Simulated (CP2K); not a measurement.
## Short convergence ladders for a (111) slab of Sn (cut from a parent of space group no. 227; 2 atoms in the cell)

```
CELL_PARAMETERS angstrom
      4.60218     0.00000     0.00000
      2.30109     3.98561     0.00000
      0.00000     0.00000    16.81831
ATOMIC_POSITIONS crystal
  Sn 0.58333 0.58333 0.41621
  Sn 0.58333 0.58333 0.58379
```

Base method: CP2K with PBE, GPW, DZVP-MOLOPT-SR-GTH basis, GTH-PBE potentials (GTH_POTENTIALS).

Base settings: CUTOFF = 400 Ry; REL_CUTOFF = 60 Ry; SMEAR/METHOD = FERMI_DIRAC; ELECTRONIC_TEMPERATURE = 232.09 K; KPOINTS/SCHEME = MONKHORST-PACK 3 3 1; XC_FUNCTIONAL = PBE; Sn/BASIS_SET = DZVP-MOLOPT-SR-GTH; Sn/POTENTIAL = GTH-PBE-q4; METHOD = GPW; EPS_DEFAULT = 1e-10.

Core times come from one kind of shared machine, to one figure; runs under 30 s give none.

**The vacuum**

The mesh stays at the base's, so the ladder's end is converged at best in this setting alone.

Only quantities that move along the ladder and can be compared are tabulated; forces are left out, as grid noise moves with the cell.

| vacuum between outermost atoms (Å) | free energy less the last step's (meV/atom) | core time / last (rough) |
|---|---|---|
| 3.0 | -1054.99 | – |
| 4.0 | -646.03 | – |
| 5.0 | -264.71 | – |
| 6.0 | -92.41 | – |
| 7.0 | -29.20 | – |
| 8.0 | -8.01 | – |
| 10.0 | -0.32 | 0.4 |
| 12.0 | 0.00 | – |
| 14.0 | 0.00 | 0.5 |
| 17.0 | 0.00 | 0.4 |
| 20.0 | 0.00 | 0.6 |
| 25.0 | 0.00 | 0.9 |
| 30.0 | 0.00 | 1 |

Smallest vacuum between outermost atoms (Å) that holds the free energy within 0.5 meV/atom of the last step, with all finer ones: 10.0, at about 0.4 of the last step's time; the step before is off by 8.0 meV/atom.

**The k-point mesh**

Moved along: GAMMA_CENTERED.

Only quantities that move along the ladder and can be compared are tabulated.

```tsv
KPOINTS/SCHEME	free energy less the last step's (meV/atom)	largest difference of a force vector from the last step's (eV/Å)
MONKHORST-PACK 2 2 1	-137.23	1.217
MONKHORST-PACK 3 3 1	-137.33	0.146
MONKHORST-PACK 4 4 1	53.00	0.194
MONKHORST-PACK 5 5 1	25.20	0.016
MONKHORST-PACK 6 6 1	17.24	0.011
MONKHORST-PACK 7 7 1	-3.62	0.042
MONKHORST-PACK 8 8 1	-1.84	0.005
MONKHORST-PACK 10 10 1	-0.70	0.040
MONKHORST-PACK 11 11 1	0.42	0.022
MONKHORST-PACK 13 13 1	1.32	0.023
MONKHORST-PACK 16 16 1	0.56	0.017
MONKHORST-PACK 18 18 1	0.06	0.011
MONKHORST-PACK 21 21 1	0.00	0.000
```

Coarsest KPOINTS/SCHEME that holds the free energy within 5 meV/atom of the last step, with all finer ones: MONKHORST-PACK 7 7 1; the step before is off by 17 meV/atom.

Coarsest KPOINTS/SCHEME that holds the forces within 0.02 eV/Å: not settled: the last two steps still differ by 0.011 eV/Å, over half the tolerance, so the ladder does not show it.

Two neighbours can agree and both be off: MONKHORST-PACK 2 2 1 and MONKHORST-PACK 3 3 1 differ by 0.09 meV/atom in the free energy, yet lie about 140 meV/atom from the last step.

On the base run: the starting cell has typed, rounded lattice constants, without a prior relaxation at this level. The slab is cut from that crystal, and its faces are unrelaxed. The cut leaves a single layer of upright Sn–Sn pairs, in which each atom keeps one of its four bonds: a hypothetical, highly unsaturated film, not the usual buckled (111) bilayer. It was run without spin polarisation, so a magnetic state was not tried. Its lattice was rescaled by up to half a per cent. Values carry the incompleteness of an atom-centred basis. Without a gap this mesh is coarse (it stands for a supercell whose shortest in-plane vector is 14 Å).
